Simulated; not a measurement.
**HfO2: Li interstitial (started 2.18 Å from the nearest host atom), symmetric start**

Consider a 9-atom supercell of HfO₂ in the fluorite structure (space group Fm-3m, No. 225; a = 5.0438 Å) at its relaxed geometry.

The change: a neutral Li interstitial (started 2.18 Å from the nearest host atom), symmetric start, atoms relaxed at fixed cell.

Calculations: PBEsol/PAW, without spin-orbit coupling. k-mesh 8×8×8 (Γ-centred); smearing 0.01 eV (Fermi–Dirac).

| quantity | base | changed | shift |
|---|---|---|---|
| pressure | 0.0 GPa | 12.9 GPa | +12.9 GPa |
| largest displacement of a host atom from its site in the perfect cell | – | 0.20 Å | – |
| final site of the added atom | – | 8 O at 2.16–2.17 Å (cubic) | – |

Cost of the whole job for the changed cell (relaxation, final SCF and bands): very roughly 6 core-minutes.

The cell is small, so the values are those of an ordered compound at a high defect concentration; dilute-limit values will differ. The mesh was chosen for an insulator and is coarse for the gapless case. The defect started on the symmetric site and kept its symmetry, so it may sit on a saddle. Seeded moments were not kept for Li interstitial (started 2.18 Å from the nearest host atom). The defect cell is spin-polarised and ends with 0.0 μB. This is not the structure that HfO2 has at room temperature and ambient pressure.
